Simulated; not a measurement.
**Antifluorite Rb2S**

Calculation: PBEsol (PAW).

Numerical settings: plane-wave cutoff 520 eV, 8×8×8 k mesh, Fermi–Dirac smearing 0.01 eV, scalar-relativistic PAW data made under PBE.

Cell (relaxed at this level):

Rb$_{2}$S has the cubic space group Fm-3m (No. 225), the anti-fluorite structure, Pearson symbol cF12. Cell: a = 7.673 Å, b = 7.673 Å, c = 7.673 Å, α = 90.00°, β = 90.00°, γ = 90.00°. Rb on 8c is surrounded by 4 S at 3.323 Å (tetrahedral). S on 4a is surrounded by 8 Rb at 3.323 Å (cubic). (Neighbours: up to the widest gap in distance over summed covalent radii, below 1.35, at either atom; cation-cation and far metal-metal contacts left out.)
(The calculation used a cell of 3 atoms; values per cell refer to that cell.)

```
Item                                            Value
-------------------------------------------  --------
bulk modulus                                 17.6 GPa
band gap                                      2.00 eV
smallest direct gap on the k points sampled   2.43 eV
pressure derivative B′ of the bulk modulus        4.5
```

Spin–orbit coupling is not included.

Static lattice: no zero-point or thermal effects.
